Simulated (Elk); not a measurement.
# Input and output of a self-consistent single point for Ru (P-3m1, 2 atoms in the cell) (Elk)

Computed with Elk 10.2.4 with PBE, all-electron FP-LAPW, Elk's shipped species files, LAPW+lo basis.

Input as run:

```
tasks
  0

xctype
  20

rgkmax
  8.0

gmaxvr
  14.0

nxoapwlo
  1

swidth
  0.00367493

maxscl
  100

avec
    2.5528971307   -4.4217475368    0.0000000000
    2.5528971307    4.4217475368    0.0000000000
    0.0000000000    0.0000000000    8.0637637300

sppath
  './'

atoms
  1
  'Ru.in'
  2
  0.3333333333  0.6666666667  0.2617170000    0.0 0.0 0.0
  0.6666666667  0.3333333333  0.7500000000    0.0 0.0 0.0

ngridk
  8 8 5
```

The program printed (abridged):

```
│ Elk code version 10.2.4 │

All units are atomic (Hartree, Bohr, etc.)

│ Ground-state run starting from atomic densities │

Lattice vectors :
   2.552897131      -4.421747537       0.000000000
   2.552897131       4.421747537       0.000000000
   0.000000000       0.000000000       8.063763730

Unit cell volume      :    182.0518296
Brillouin zone volume :    1.362525244

Muffin-tin inner radius fraction :   0.1000000000E-01

Nuclei treated as point charges

Species :    1 (Ru)
 parameters loaded from : Ru.in
 name : ruthenium
 nuclear charge    :   -44.00000000
 electronic charge :    44.00000000
 atomic mass :    184239.3392
 muffin-tin radius :    2.434309891
 number of radial points in muffin-tin :    597
 atomic positions (lattice), magnetic fields (Cartesian) :
   1 :   0.33333333  0.16666667  0.25585850    0.00000000  0.00000000  0.00000000
   2 :  -0.33333333 -0.16666667 -0.25585850    0.00000000  0.00000000  0.00000000

Total number of atoms per unit cell :    2

Spin treatment :
 spin-unpolarised

Number of Bravais lattice symmetries :   24
Number of crystal symmetries         :   12
Crystal has inversion symmetry
Real symmetric eigensolver will be used

k-point grid :      8     8     5
k-point offset :    0.000000000       0.000000000       0.000000000
k-point set is reduced with full crystal symmetry group
Total number of k-points :       40

Muffin-tin radius times maximum |G+k| :    8.000000000
 using average radius
Maximum |G+k| for APW functions       :    3.286352337
Maximum (1/2)|G+k|²                   :    5.400055843
Maximum |G| for potential and density :    14.00000000
 potential will be trimmed for |G| > 2 gkmax
Constant for pseudocharge density :    9
Radial integration step length :    4

G-vector grid sizes :     24    24    36
Number of G-vectors :     8423

Maximum angular momentum used for
 APW functions                      :    8
 outer part of muffin-tin           :    6
 inner part of muffin-tin           :    1

Total nuclear charge    :   -88.00000000
Total core charge       :    56.00000000
Total valence charge    :    32.00000000
Total excess charge     :    0.000000000
Total electronic charge :    88.00000000

Effective Wigner radius, rₛ :   0.7904503367

Number of empty states         :    8
Total number of valence states :   24
Total number of core states    :   56

Total number of local-orbitals :   36

Exchange-correlation functional :     20     0     0
 Perdew-Burke-Ernzerhof, Phys. Rev. Lett. 77, 3865 (1996)
 gradient requirement :    1
 generalised gradient approximation (GGA)

Smearing type :    3
 Fermi-Dirac
Smearing width :   0.3674930000E-02
Effective electronic temperature (K) :    1160.451112

Mixing type :    3
 Broyden mixing, J. Phys. A: Math. Gen. 17, L317 (1984)

Kohn-Sham potential initialised from atomic data

│ Self-consistent loop started │
│ Loop number : 1 │
 total energy                :     -9061.16223286
│ Loop number : 2 │
 total energy                :     -9061.50587624
RMS change in Kohn-Sham potential (target) :   0.1629036753     (  0.1000000000E-05)
Absolute change in total energy (target)   :   0.3436433799     (  0.1000000000E-03)
│ Loop number : 3 │
 total energy                :     -9061.94121256
RMS change in Kohn-Sham potential (target) :   0.1557137669     (  0.1000000000E-05)
Absolute change in total energy (target)   :   0.5212471638     (  0.1000000000E-03)
│ Loop number : 4 │
 total energy                :     -9062.08327004
RMS change in Kohn-Sham potential (target) :   0.1479657966     (  0.1000000000E-05)
Absolute change in total energy (target)   :   0.2723692761     (  0.1000000000E-03)
│ Loop number : 5 │
 total energy                :     -9063.04166628
RMS change in Kohn-Sham potential (target) :   0.7494964099E-01 (  0.1000000000E-05)
Absolute change in total energy (target)   :    1.026488555     (  0.1000000000E-03)
│ Loop number : 6 │
 total energy                :     -9063.72331789
RMS change in Kohn-Sham potential (target) :   0.2434765492E-01 (  0.1000000000E-05)
Absolute change in total energy (target)   :   0.9382737554     (  0.1000000000E-03)
│ Loop number : 7 │
 total energy                :     -9063.96220441
RMS change in Kohn-Sham potential (target) :   0.6291904023E-03 (  0.1000000000E-05)
Absolute change in total energy (target)   :   0.4734549589     (  0.1000000000E-03)
│ Loop number : 8 │
 total energy                :     -9063.82704358
RMS change in Kohn-Sham potential (target) :   0.1215072037E-02 (  0.1000000000E-05)
Absolute change in total energy (target)   :   0.1679709670E-01 (  0.1000000000E-03)
│ Loop number : 9 │
 total energy                :     -9063.82079335
RMS change in Kohn-Sham potential (target) :   0.1174905627E-02 (  0.1000000000E-05)
Absolute change in total energy (target)   :   0.1044949932E-01 (  0.1000000000E-03)
│ Loop number : 10 │
 total energy                :     -9063.84617576
RMS change in Kohn-Sham potential (target) :   0.3826559412E-03 (  0.1000000000E-05)
Absolute change in total energy (target)   :   0.2277003526E-01 (  0.1000000000E-03)
│ Loop number : 11 │
 total energy                :     -9063.86281201
RMS change in Kohn-Sham potential (target) :   0.2292844716E-04 (  0.1000000000E-05)
Absolute change in total energy (target)   :   0.2232875831E-01 (  0.1000000000E-03)
│ Loop number : 12 │
 total energy                :     -9063.86359405
RMS change in Kohn-Sham potential (target) :   0.2711470473E-05 (  0.1000000000E-05)
Absolute change in total energy (target)   :   0.6364230789E-02 (  0.1000000000E-03)
│ Loop number : 13 │
 total energy                :     -9063.86365313
RMS change in Kohn-Sham potential (target) :   0.9231647699E-06 (  0.1000000000E-05)
Absolute change in total energy (target)   :   0.1650133754E-02 (  0.1000000000E-03)
│ Loop number : 14 │
 total energy                :     -9063.86364416
RMS change in Kohn-Sham potential (target) :   0.3310775458E-06 (  0.1000000000E-05)
Absolute change in total energy (target)   :   0.4035622369E-03 (  0.1000000000E-03)
│ Loop number : 15 │
 total energy                :     -9063.86363367
RMS change in Kohn-Sham potential (target) :   0.4269757720E-07 (  0.1000000000E-05)
Absolute change in total energy (target)   :   0.9039825454E-04 (  0.1000000000E-03)
Convergence targets achieved

│ Loop number : 16 │

Energies :
 Fermi                       :     0.503330071692
 sum of eigenvalues          :     -5393.04135785
 electron kinetic            :      9429.58729237
 core electron kinetic       :      9168.67047133
 Coulomb                     :     -18225.5901441
 Coulomb potential           :     -14473.5135042
 nuclear-nuclear             :     -955.672545784
 electron-nuclear            :     -20066.3216925
 Hartree                     :      2796.40409414
 Madelung                    :     -10988.8333920
 xc potential                :     -349.115146048
 exchange                    :     -263.206926069
 correlation                 :     -4.65229118522
 electron entropic           :    -0.156449619226E-02
 total energy                :     -9063.86363348

Density of states at Fermi energy :    33.75283143
 (states/Hartree/unit cell)

Estimated indirect band gap :   0.5319127255E-02
 from k-point     36 to k-point     31
Estimated direct band gap   :   0.1743084353E-01
 at k-point     31

Charges :
 core                        :    56.00000000
 valence                     :    32.00000000
 interstitial                :    2.799652620
 muffin-tins (core leakage)
  species :    1 (Ru)
   atom    1                 :    42.60017369     (  0.1464426234E-06)
   atom    2                 :    42.60017369     (  0.1464426234E-06)
 total in muffin-tins        :    85.20034738
 total calculated charge     :    88.00644914
 total charge                :    88.00000000
 error                       :   0.6449140123E-02

│ Self-consistent loop stopped │
```

The run converged in 16 iterations. The count includes the last loop, which Elk runs after its targets are met.

The starting cell has typed, rounded lattice constants, without a prior relaxation at this level. Its lattice was rescaled by up to half a per cent. One atom was moved a little off its site on purpose. Spin polarisation is off. Values depend on the basis (sphere radii, cutoffs, local orbitals), which need not be converged. The log's line on a gap gives a spacing of levels on this mesh, which the program prints for metals too.
